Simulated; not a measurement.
Consider V3Ge in the A15 (Cr3Si type) structure (space group Pm-3n, No. 223; weakly ferromagnetic in this calculation (sensitive to the mesh)).

```yaml
crystal:
  lattice:
    - [4.73802, 0.00000, 0.00000]
    - [0.00000, 4.73802, 0.00000]
    - [0.00000, 0.00000, 4.73802]
  atoms:
    - { symbol: V, position: [0.50000, 0.25000, 0.00000] }
    - { symbol: V, position: [0.50000, 0.75000, 0.00000] }
    - { symbol: V, position: [0.25000, 0.00000, 0.50000] }
    - { symbol: V, position: [0.75000, 0.00000, 0.50000] }
    - { symbol: V, position: [0.00000, 0.50000, 0.25000] }
    - { symbol: V, position: [0.00000, 0.50000, 0.75000] }
    - { symbol: Ge, position: [0.50000, 0.50000, 0.50000] }
    - { symbol: Ge, position: [0.00000, 0.00000, 0.00000] }
```

Cartesian axes are those of the cell as printed.

The values are results of r2SCAN (PAW, without spin-orbit coupling), earlier PAW set, not measurements.

For the base:

The pressure is 0.0 GPa.

One thing is altered: tensor shear ε_yz = +1.52 % (engineering shear γ = 0.0304); the atoms relax in the strained cell.

Task: What does the calculation give for the largest internal atomic displacement, energy relative to the base and pressure after the change?

Result: The largest internal atomic displacement amounts to 0.027 Å; the energy goes up by 2.2 meV/atom; the pressure (mean of the normal stresses, compression positive) hardly moves (from 0.0 GPa to 0.1 GPa).

The real material is a superconductor without magnetic order, so the small moments are a result of the functional. Other magnetic states were not ruled out. Without a gap, meshes like the base's 10×10×10 leave anisotropic stresses uncertain by several tenths of a GPa, and small strain energies with them. Stability against distortions was not tested.
